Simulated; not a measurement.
Response to strain in Bi2Te2Se

The parent structure is Bi2Te2Se (space group R-3m, No. 166; a = 4.304 Å, c = 30.843 Å (hexagonal axes); a cell from a computed database, its experimental status unchecked). Axes: x lies along a and z along c of the hexagonal cell.

Strains are applied to the cell and any free atomic positions relax; under biaxial strain the out-of-plane vector relaxes too.

Levels (PAW): r2SCAN+rVV10 (500 eV, spin-orbit coupling left out); HSE06 (420 eV, no spin-orbit coupling).

Band gaps by level, all at the geometries relaxed with r2SCAN+rVV10:

| case | r2SCAN+rVV10 | HSE06 |
|---|---|---|
| base | 0.51 eV | 0.68 eV |
| biaxial strain −4.80 %, plane normal [001], relaxed out of plane | 0.71 eV | 0.85 eV |
| biaxial strain +1.22 %, plane normal [001], relaxed out of plane | 0.39 eV | 0.56 eV |
| biaxial strain +3.47 %, plane normal [001], relaxed out of plane | 0.14 eV | 0.31 eV |
| biaxial strain +3.89 %, plane normal [001], relaxed out of plane | 0.09 eV | 0.27 eV |

Single points use the geometry relaxed with r2SCAN+rVV10. The hybrid gap comes from the SCF mesh plus the semilocal run's edge points and a few special points and is an upper bound. Bi2Te2Se is a topological insulator: spin-orbit coupling inverts its band edges at Γ. The gaps here, without it, are those of the uninverted bands, so neither their size nor their trend with strain should be carried over to the real material. No phonon test of stability was made. The zero or small gap of Bi2Te2Se under biaxial strain +3.47 %, plane normal [001], relaxed out of plane and Bi2Te2Se under biaxial strain +3.89 %, plane normal [001], relaxed out of plane can change with the level of theory.
